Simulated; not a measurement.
Data:

```xyz
2
Lattice="0.0997 2.8034 2.6381 2.8034 0.0997 2.6381 2.9031 2.9031 0.0000" Properties=species:S:1:pos:R:3 pbc="T T T"
Si     0.0000     0.0000     0.0272
Si     1.4515     1.4515     1.2918
```

Method: r2SCAN with spin-orbit coupling, rigid bands (plane waves, PAW). Condition of this run: uniaxial stress along [110] of -9 GPa (compression positive) (the target of the relaxation). How the cell was made: cell and atoms relaxed with PBEsol, then loaded as said.

Task: Is this a good metal at this level?

Result: No. No gap is resolved, and few carriers conduct, as in a semimetal or a zero-gap semiconductor. N(E_F) = 0.044 states/eV a cell at 300 K and the Drude plasma energy along the Cartesian x and y axes is 0.49 eV, several times under that of a simple or noble metal.
